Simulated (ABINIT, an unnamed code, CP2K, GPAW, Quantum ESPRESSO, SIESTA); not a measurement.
# Code comparison for Hf (P1, 4 atoms in the cell)

Self-consistent single point.

```xyz
4
Lattice="3.1822 0.0000 0.0000 -1.5911 2.7558 0.0000 0.0000 0.0000 10.2386" Properties=species:S:1:pos:R:3 pbc="T T T"
Hf     0.0309     0.0064    -0.0765
Hf    -0.0013     0.0067     5.0934
Hf     0.0085     1.8470     2.6040
Hf     1.5530     0.8958     7.7371
```

Shared settings, as the unnamed code writes them: kpoints.mp_grid.grid = 7 7 2; scf.occupations.method = fermi_dirac; scf.occupations.width = 0.05 eV. Potentials and cutoffs stand in the table.

| code | model | pressure (GPa) | largest force (eV/Å) | cutoff |
|---|---|---|---|---|
| Quantum ESPRESSO | LDA (PZ), GBRV 1.5 ultrasoft (LDA) pseudopotentials | -7.35 | 0.421 | 40 Ry |
| GPAW | LDA (Perdew-Wang 92), GPAW PAW datasets LDA (gpaw-data 1.0.1) | -6.66 | 0.417 | 600 eV |
| ABINIT | LDA (PW92), norm-conserving pseudopotentials (PseudoDojo nc-sr-04 LDA standard) | -8.01 | 0.374 | 29 Ha |
| unnamed code | LDA (PW92), PAW files made with PBE | -6.98 | 0.414 | 420 eV |
| SIESTA | LDA PW92, numerical atomic orbitals TZP, PseudoDojo LDA standard norm-conserving potentials (rewritten from UPF to PSML) | -8.70 | 0.433 | grid 300 Ry |
| CP2K | LDA (Pade form), GPW, DZVP-MOLOPT-SR-GTH basis, GTH-PADE potentials (GTH_POTENTIALS) | -11.97 | 0.322 | grid 500 Ry |

Size of the force on each atom (eV/Å): Sizes of forces hide their directions.

| code | Hf1 | Hf2 | Hf3 | Hf4 |
|---|---|---|---|---|
| Quantum ESPRESSO | 0.421 | 0.094 | 0.155 | 0.366 |
| GPAW | 0.417 | 0.095 | 0.155 | 0.364 |
| ABINIT | 0.374 | 0.067 | 0.122 | 0.324 |
| unnamed code | 0.414 | 0.093 | 0.153 | 0.360 |
| SIESTA | 0.433 | 0.101 | 0.164 | 0.377 |
| CP2K | 0.322 | 0.058 | 0.118 | 0.264 |

On the unnamed code's run: spin-orbit coupling is off.

The spread over the programs that give each value: pressure within 5.31 GPa; largest force within 0.111 eV/Å.

SIESTA and CP2K use small atom-centred bases, whose incompleteness enters pressures, forces and empty levels differently from a plane-wave cutoff. The unnamed code's pressure is given at a fixed set of plane waves, as the other plane-wave codes print theirs; with its correction for the finite basis it is -6.95 GPa. The same LDA comes in different parametrisations, which differ slightly. In the pressure, SIESTA (by 1.53) and CP2K (by 4.80) lie more than 1 GPa from the median of the plane-wave programs. In the force vectors, CP2K (by 0.098) lies more than 0.08 eV/Å from the median of the plane-wave programs.

The starting cell was generated: these elements placed on a structure prototype, without a prior relaxation; it need not be a known phase or ordering of this composition. Its atoms were displaced at random from the sites of space group no. 194.

Keys are those of the unnamed code.
